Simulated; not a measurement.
Starting geometry of a relaxation of a model of amorphous Nb24As24, as a machine-learned potential (CHGNet) left it. It is a model cell: composition and starting density were chosen by hand, and all elements were melted together.

```yaml
crystal:
  lattice:
    - [9.57097, 0.00000, 0.00000]
    - [0.00000, 9.57097, 0.00000]
    - [0.00000, 0.00000, 9.57097]
  atoms:
    - { symbol: Nb, position: [0.94926, 0.25482, 0.13685] }
    - { symbol: Nb, position: [0.50253, 0.56637, 0.71204] }
    - { symbol: Nb, position: [0.02703, 0.57625, 0.05367] }
    - { symbol: Nb, position: [0.54323, 0.25260, 0.59795] }
    - { symbol: Nb, position: [0.41825, 0.25281, 0.28829] }
    - { symbol: Nb, position: [0.06764, 0.00102, 0.58081] }
    - { symbol: Nb, position: [0.88050, 0.08320, 0.87825] }
    - { symbol: Nb, position: [0.14234, 0.28928, 0.41011] }
    - { symbol: Nb, position: [0.76611, 0.97242, 0.51758] }
    - { symbol: Nb, position: [0.35192, 0.07121, 0.82007] }
    - { symbol: Nb, position: [0.31528, 0.60316, 0.96202] }
    - { symbol: Nb, position: [0.27078, 0.59103, 0.27940] }
    - { symbol: Nb, position: [0.98083, 0.77825, 0.32126] }
    - { symbol: Nb, position: [0.84412, 0.27113, 0.44678] }
    - { symbol: Nb, position: [0.81545, 0.62794, 0.82342] }
    - { symbol: Nb, position: [0.58334, 0.85320, 0.95108] }
    - { symbol: Nb, position: [0.74949, 0.57605, 0.12893] }
    - { symbol: Nb, position: [0.12921, 0.32687, 0.88479] }
    - { symbol: Nb, position: [0.58967, 0.50033, 0.38138] }
    - { symbol: Nb, position: [0.25859, 0.97584, 0.31139] }
    - { symbol: Nb, position: [0.60852, 0.21449, 0.97874] }
    - { symbol: Nb, position: [0.08898, 0.83574, 0.85717] }
    - { symbol: Nb, position: [0.73393, 0.01825, 0.19945] }
    - { symbol: Nb, position: [0.46902, 0.76401, 0.47269] }
    - { symbol: As, position: [0.20051, 0.76952, 0.48201] }
    - { symbol: As, position: [0.63877, 0.06039, 0.75839] }
    - { symbol: As, position: [0.52895, 0.02679, 0.40155] }
    - { symbol: As, position: [0.35348, 0.46299, 0.50391] }
    - { symbol: As, position: [0.17382, 0.79540, 0.11645] }
    - { symbol: As, position: [0.49683, 0.44625, 0.10082] }
    - { symbol: As, position: [0.84892, 0.82700, 0.01531] }
    - { symbol: As, position: [0.83635, 0.37272, 0.92467] }
    - { symbol: As, position: [0.40256, 0.34320, 0.83052] }
    - { symbol: As, position: [0.13164, 0.07515, 0.98663] }
    - { symbol: As, position: [0.09210, 0.57275, 0.78115] }
    - { symbol: As, position: [0.64763, 0.79266, 0.68613] }
    - { symbol: As, position: [0.49842, 0.70983, 0.18139] }
    - { symbol: As, position: [0.99277, 0.23941, 0.66968] }
    - { symbol: As, position: [0.30807, 0.12418, 0.54963] }
    - { symbol: As, position: [0.44071, 0.04002, 0.09591] }
    - { symbol: As, position: [0.69322, 0.29579, 0.22868] }
    - { symbol: As, position: [0.71813, 0.75096, 0.34673] }
    - { symbol: As, position: [0.98173, 0.05574, 0.32621] }
    - { symbol: As, position: [0.20070, 0.36622, 0.14545] }
    - { symbol: As, position: [0.97637, 0.49287, 0.31842] }
    - { symbol: As, position: [0.73178, 0.45797, 0.61291] }
    - { symbol: As, position: [0.93699, 0.76873, 0.61637] }
    - { symbol: As, position: [0.36263, 0.80008, 0.77345] }
```

All values below come from PBE, scalar-relativistic without spin-orbit coupling (plane waves to 420 eV, PAW). Sampling: one k-point at (1/4, 1/4, 1/4); Fermi-Dirac width 0.1 eV; no spin polarisation. One k-point is coarse where levels lie close to the Fermi energy, as here: forces can move by some tenths of an eV/Å on a denser mesh. The cell may change its volume, not its shape.

Neighbours within Nb-Nb 4.00 Å, Nb-As 3.44 Å, As-As 2.86 Å count as bonded.

Task: What does the relaxation do?

Result: The energy falls by 35 meV/atom in 14 steps, and the largest force component goes from 0.86 to 0.023 eV/Å. The calculation finished and met its thresholds. The volume changes by +0.2 %, to 878.5 Å³ (the energy change holds a step of up to some meV/atom where a fresh plane-wave basis is taken at the new cell). Stress components of up to 1.6 GPa stay. Mean coordination at one set of cut-offs (metal atoms count anions alone where O, N, F or Cl are present): Nb 12.92 to 12.96, As 6.75 to 6.62.

Task: How do the atoms move (Å, apart from the cell's own change and a common shift)?

Result: 
```json
[
 {"atom": "As38", "dx": "0.55", "dy": "0.38", "dz": "-0.20"},
 {"atom": "Nb7", "dx": "0.33", "dy": "0.31", "dz": "-0.50"},
 {"atom": "Nb14", "dx": "0.07", "dy": "-0.10", "dz": "0.28"},
 {"atom": "Nb20", "dx": "-0.21", "dy": "0.14", "dz": "-0.13"},
 {"atom": "Nb21", "dx": "0.23", "dy": "0.00", "dz": "0.14"},
 {"atom": "As41", "dx": "0.15", "dy": "-0.10", "dz": "0.19"},
 {"atom": "As37", "dx": "-0.20", "dy": "0.09", "dz": "-0.01"},
 {"atom": "Nb12", "dx": "-0.19", "dy": "0.03", "dz": "0.09"},
 {"atom": "As47", "dx": "-0.20", "dy": "0.03", "dz": "-0.03"},
 {"atom": "Nb8", "dx": "0.03", "dy": "-0.10", "dz": "-0.18"},
 {"atom": "Nb9", "dx": "-0.16", "dy": "0.07", "dz": "-0.04"},
 {"atom": "As44", "dx": "0.17", "dy": "-0.04", "dz": "-0.04"},
 {"atom": "Nb23", "dx": "-0.12", "dy": "-0.11", "dz": "-0.07"},
 {"atom": "As43", "dx": "-0.17", "dy": "-0.05", "dz": "0.01"},
 {"atom": "Nb17", "dx": "-0.07", "dy": "-0.09", "dz": "-0.13"},
 {"atom": "As27", "dx": "-0.16", "dy": "0.00", "dz": "0.01"},
 {"atom": "As25", "dx": "-0.01", "dy": "0.16", "dz": "0.04"},
 {"atom": "Nb22", "dx": "-0.11", "dy": "0.04", "dz": "-0.11"},
 {"atom": "Nb11", "dx": "-0.08", "dy": "-0.09", "dz": "0.10"},
 {"atom": "Nb24", "dx": "-0.04", "dy": "-0.15", "dz": "-0.02"},
 {"atom": "As39", "dx": "-0.11", "dy": "-0.01", "dz": "0.09"},
 {"atom": "As26", "dx": "0.09", "dy": "0.02", "dz": "0.10"},
 {"atom": "Nb19", "dx": "0.11", "dy": "-0.06", "dz": "0.01"},
 {"atom": "As30", "dx": "0.06", "dy": "-0.07", "dz": "-0.08"},
 {"atom": "As32", "dx": "0.08", "dy": "0.04", "dz": "-0.09"},
 {"atom": "Nb4", "dx": "-0.06", "dy": "-0.09", "dz": "0.04"},
 {"atom": "Nb5", "dx": "0.09", "dy": "0.03", "dz": "-0.07"},
 {"atom": "Nb6", "dx": "-0.10", "dy": "0.01", "dz": "0.04"},
 {"atom": "Nb16", "dx": "-0.04", "dy": "-0.09", "dz": "0.06"},
 {"atom": "As46", "dx": "0.03", "dy": "-0.06", "dz": "0.09"},
 {"atom": "Nb1", "dx": "0.10", "dy": "0.00", "dz": "0.02"},
 {"atom": "Nb18", "dx": "0.03", "dy": "0.05", "dz": "0.09"},
 {"atom": "Nb3", "dx": "-0.09", "dy": "-0.04", "dz": "0.02"},
 {"atom": "As33", "dx": "0.07", "dy": "-0.01", "dz": "0.07"},
 {"atom": "As40", "dx": "-0.08", "dy": "0.01", "dz": "-0.05"},
 {"atom": "As48", "dx": "-0.06", "dy": "-0.03", "dz": "0.07"},
 {"atom": "As42", "dx": "-0.02", "dy": "-0.07", "dz": "0.03"},
 {"atom": "As31", "dx": "0.04", "dy": "0.04", "dz": "0.03"},
 {"atom": "As45", "dx": "-0.02", "dy": "-0.01", "dz": "0.07"},
 {"atom": "Nb2", "dx": "0.02", "dy": "0.00", "dz": "-0.06"},
 {"atom": "Nb13", "dx": "0.00", "dy": "-0.06", "dz": "0.02"},
 {"atom": "As34", "dx": "0.00", "dy": "-0.01", "dz": "0.06"},
 {"atom": "As28", "dx": "0.02", "dy": "-0.05", "dz": "-0.02"},
 {"atom": "Nb10", "dx": "0.04", "dy": "-0.01", "dz": "0.03"},
 {"atom": "As29", "dx": "-0.03", "dy": "0.01", "dz": "-0.02"},
 {"atom": "As36", "dx": "-0.01", "dy": "0.00", "dz": "0.03"},
 {"atom": "As35", "dx": "0.01", "dy": "0.02", "dz": "0.02"},
 {"atom": "Nb15", "dx": "0.02", "dy": "0.01", "dz": "0.01"}
]
```
